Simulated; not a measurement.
Starting geometry of a relaxation of a model of amorphous Hf22O44 on bcc Mo (110), as a machine-learned potential (CHGNet) left it. It is a model cell: composition and starting density were chosen by hand.

```
CELL_PARAMETERS angstrom
      9.48245     0.00000     0.00000
      0.00000     8.94014     0.00000
      0.00000     0.00000    19.76592
ATOMIC_POSITIONS crystal
  Mo 0.01434 0.99931 0.01788
  Mo 0.17986 0.24748 0.01781
  Mo 0.02127 0.49857 0.02251
  Mo 0.18346 0.74980 0.01820
  Mo 0.34769 0.99737 0.01647
  Mo 0.51507 0.24566 0.01794
  Mo 0.35168 0.49827 0.02058
  Mo 0.51706 0.74277 0.01558
  Mo 0.67757 0.99491 0.01849
  Mo 0.84800 0.24260 0.02070
  Mo 0.68829 0.48914 0.01808
  Mo 0.84664 0.75058 0.02058
  Mo 0.18136 0.99629 0.12558
  Mo 0.01381 0.24458 0.12709
  Mo 0.18397 0.49715 0.12727
  Mo 0.01418 0.74897 0.12688
  Mo 0.51322 0.99552 0.12647
  Mo 0.34755 0.24522 0.12552
  Mo 0.51981 0.49596 0.12558
  Mo 0.35201 0.74737 0.12485
  Mo 0.84640 0.99570 0.12777
  Mo 0.68006 0.24331 0.12833
  Mo 0.84832 0.49683 0.12641
  Mo 0.68036 0.74780 0.12648
  Mo 0.01432 0.99606 0.24178
  Mo 0.18067 0.24466 0.23847
  Mo 0.01523 0.49652 0.23862
  Mo 0.18207 0.74728 0.23801
  Mo 0.34754 0.99526 0.24058
  Mo 0.51335 0.24499 0.24126
  Mo 0.35036 0.49544 0.23900
  Mo 0.51980 0.74522 0.24099
  Mo 0.67850 0.99548 0.24609
  Mo 0.84368 0.24518 0.24163
  Mo 0.68301 0.49635 0.24065
  Mo 0.84752 0.74732 0.24278
  Mo 0.18487 0.99325 0.35188
  Mo 0.01577 0.24598 0.34526
  Mo 0.18302 0.49508 0.34627
  Mo 0.02393 0.74679 0.34704
  Mo 0.50680 0.98730 0.34923
  Mo 0.34007 0.23935 0.34608
  Mo 0.51411 0.49896 0.34797
  Mo 0.34944 0.74274 0.34392
  Mo 0.84701 0.00312 0.35129
  Mo 0.66370 0.26306 0.35650
  Mo 0.85622 0.49179 0.34800
  Mo 0.69284 0.72947 0.35743
  Hf 0.09882 0.28796 0.71792
  Hf 0.69063 0.91740 0.50853
  Hf 0.55125 0.44017 0.54344
  Hf 0.04320 0.70325 0.78532
  Hf 0.91220 0.64168 0.52966
  Hf 0.55276 0.17445 0.85200
  Hf 0.84099 0.25328 0.49207
  Hf 0.18929 0.58368 0.61727
  Hf 0.83295 0.98797 0.79878
  Hf 0.81106 0.45086 0.66675
  Hf 0.31885 0.81137 0.49425
  Hf 0.93599 0.35396 0.86325
  Hf 0.55531 0.10331 0.65649
  Hf 0.21922 0.19375 0.54678
  Hf 0.43610 0.83629 0.81645
  Hf 0.15887 0.07051 0.85520
  Hf 0.67331 0.60313 0.82885
  Hf 0.50205 0.72974 0.64620
  Hf 0.22120 0.94287 0.67776
  Hf 0.27038 0.49179 0.86467
  Hf 0.47562 0.41859 0.73008
  Hf 0.88989 0.01879 0.63655
  O  0.87912 0.84615 0.56948
  O  0.60221 0.90747 0.60492
  O  0.35656 0.09988 0.62371
  O  0.79304 0.44602 0.55231
  O  0.98525 0.17299 0.79799
  O  0.09419 0.06626 0.61782
  O  0.74275 0.71429 0.47139
  O  0.17339 0.71241 0.70263
  O  0.03987 0.28189 0.51193
  O  0.98590 0.90875 0.71673
  O  0.69013 0.44252 0.75353
  O  0.59390 0.33012 0.63885
  O  0.82369 0.74117 0.79486
  O  0.38002 0.32862 0.52753
  O  0.43091 0.90478 0.71367
  O  0.52340 0.70040 0.88385
  O  0.17538 0.35808 0.62928
  O  0.84113 0.03670 0.45669
  O  0.30176 0.80144 0.60088
  O  0.16178 0.29074 0.87926
  O  0.75919 0.19185 0.84867
  O  0.68020 0.61982 0.63822
  O  0.97228 0.58082 0.62707
  O  0.02416 0.89723 0.84507
  O  0.62465 0.95383 0.82752
  O  0.13230 0.65331 0.52271
  O  0.26032 0.41947 0.76332
  O  0.51008 0.65243 0.75280
  O  0.05383 0.55240 0.86401
  O  0.36894 0.03355 0.86005
  O  0.21302 0.99881 0.49540
  O  0.74377 0.12505 0.56909
  O  0.25543 0.71172 0.82819
  O  0.49237 0.93813 0.47954
  O  0.90853 0.24841 0.66632
  O  0.39344 0.52682 0.64707
  O  0.73665 0.02851 0.70925
  O  0.50918 0.19504 0.75050
  O  0.47599 0.40009 0.84149
  O  0.47476 0.64679 0.53615
  O  0.63884 0.32421 0.46152
  O  0.96868 0.46458 0.75219
  O  0.77169 0.47556 0.89214
  O  0.21244 0.10007 0.75218
```

Level of theory: PBE, scalar-relativistic without spin-orbit coupling (plane waves to 420 eV, PAW). Sampling: a 2×2×1 Γ-centred mesh; Fermi-Dirac width 0.1 eV; no spin polarisation. The cell may change along c alone.

Cut-offs for bonds: Mo-Mo 3.04 Å, Mo-Hf 3.19 Å, Mo-O 2.42 Å, Hf-Hf 3.34 Å, Hf-O 2.76 Å, O-O 1.58 Å. Two cations that share two anions don't count as bonded, nor two that share one unless they lie closer than Mo-Mo 2.95 Å, Mo-Hf 3.10 Å, Hf-Hf 3.25 Å.

### Question
What does the relaxation do?

### Answer
The energy falls by 43 meV/atom in 15 steps, and the largest force component goes from 1.70 to 0.024 eV/Å. Self-consistency was reached. The volume changes by -3.2 %, to 1621.5 Å³ (the energy change holds a step of up to some meV/atom where a fresh plane-wave basis is taken at the new cell). Stress components of up to 0.8 GPa stay. Mean coordination at one set of cut-offs (metal atoms count anions alone where O, N, F or Cl are present; crystal and film together): Mo 0.06 to 0.25, Hf 6.09 to 6.09, O 3.11 to 3.32.

### Question
Which 12 atoms move most, and how (Å, apart from the cell's own change and a common shift)?

### Answer

```json
[
 {"atom": "O79", "dx": "-0.02", "dy": "-0.11", "dz": "-0.64"},
 {"atom": "O111", "dx": "-0.08", "dy": "0.49", "dz": "-0.33"},
 {"atom": "O99", "dx": "-0.09", "dy": "-0.07", "dz": "0.46"},
 {"atom": "Mo38", "dx": "0.18", "dy": "0.13", "dz": "0.36"},
 {"atom": "O101", "dx": "-0.01", "dy": "0.04", "dz": "-0.40"},
 {"atom": "O92", "dx": "-0.26", "dy": "-0.20", "dz": "-0.22"},
 {"atom": "Mo5", "dx": "0.16", "dy": "0.11", "dz": "-0.33"},
 {"atom": "O100", "dx": "-0.09", "dy": "-0.10", "dz": "0.33"},
 {"atom": "O88", "dx": "0.27", "dy": "-0.17", "dz": "0.15"},
 {"atom": "Mo2", "dx": "0.11", "dy": "0.06", "dz": "-0.30"},
 {"atom": "O76", "dx": "-0.14", "dy": "-0.13", "dz": "-0.25"},
 {"atom": "Mo41", "dx": "0.15", "dy": "0.04", "dz": "0.28"}
]
```
